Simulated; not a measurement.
For MoGe2 (model structure, started from the C49 type, Cmcm, No. 63, 6 atoms in the cell), PBEsol (PAW) gives:

```
Property                             Value
---------------------------  -------------
equilibrium volume per atom  15.32 Å³/atom
enthalpy of formation        0.089 eV/atom
```

**Question.** What does PBE-D3(BJ) (PAW) give for the same quantities?

**Answer.** 
- equilibrium volume per atom: 15.33 Å³/atom (hardly moves)
- formation enthalpy: 0.088 eV/atom (stays essentially unchanged)

Changes are worked out from the printed values.

Unless a cell is named, each level is at its own relaxed cell (PBEsol 15.32, PBE-D3(BJ) 15.33 Å³/atom).

The program's density-functional and Hartree–Fock values are scalar-relativistic unless marked +SOC, with PAW data made under PBE.

A model structure was made by putting elements into a prototype or built by hand; it is no filed structure, need not be a known phase, and can be a saddle point held by its symmetry.
